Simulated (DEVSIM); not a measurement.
abrupt In0.49Ga0.51P p-n junction

Structure: abrupt In0.49Ga0.51P p-n junction, at 300 K.

```csv
layer (left to right),material,thickness (μm),Nd (cm⁻³),Na (cm⁻³),τn (s),τp (s)
1,In0.49Ga0.51P,0.110,-,1.7e17,4.2e-8,4.2e-8
2,In0.49Ga0.51P,6.80,2.6e15,-,4.2e-8,4.2e-8
```

Left contact: ohmic. Right contact: ohmic. Voltage is applied to the left contact. Recombination: SRH at mid-gap. Mobility is μmin + (μ − μmin)/(1 + (N/Nref)^α).

This is a model device: material constants are rounded textbook-type values typed into the input, and sizes, dopings and lifetimes were drawn at random. Values at 300 K.

| parameter | In0.49Ga0.51P |
|---|---|
| gap (eV) | 1.89 |
| affinity (eV) | 4 |
| permittivity | 11.8 |
| Nc (cm⁻³) | 9e17 |
| Nv (cm⁻³) | 1.3e19 |
| μn (cm²/Vs) | 1500 |
| μp (cm²/Vs) | 80 |
| μn,min | 400 |
| μp,min | 15 |
| Nref,n | 2e16 |
| Nref,p | 1.5e17 |
| αn | 0.7 |
| αp | 0.8 |

Model (solved in DEVSIM): 1D drift-diffusion, Boltzmann statistics, complete ionisation; no tunnelling, impact ionisation, image-force lowering or self-heating.

```yaml
potential_step_across_the_device_at_zero_bias: 1.627 V
largest_field_in_the_device_at_zero_bias: 38000 V/cm
Dark forward voltage at 1 A/cm²: 1.455 V
Dark forward voltage at 100 A/cm²: 1.635 V
```

Small-signal capacitance in reverse bias (quasi-static):

```tsv
V (V)	C (nF/cm²)
-0.1	11.3
-0.25	10.9
-0.5	10.2
-0.75	9.61
-1	9.13
-1.5	8.35
-2	7.75
-2.5	7.25
-3.25	6.67
-4	6.20
-5	5.71
```

Dark reverse current:

```
V (V)  J (A/cm²)
-----  ---------
-0.50   -1.7e-14
-0.75   -2.3e-14
-1.00   -2.9e-14
-1.50   -4.0e-14
-2.00   -5.0e-14
-2.50   -5.9e-14
-3.25   -7.1e-14
-4.00   -8.2e-14
-5.00   -9.6e-14
```
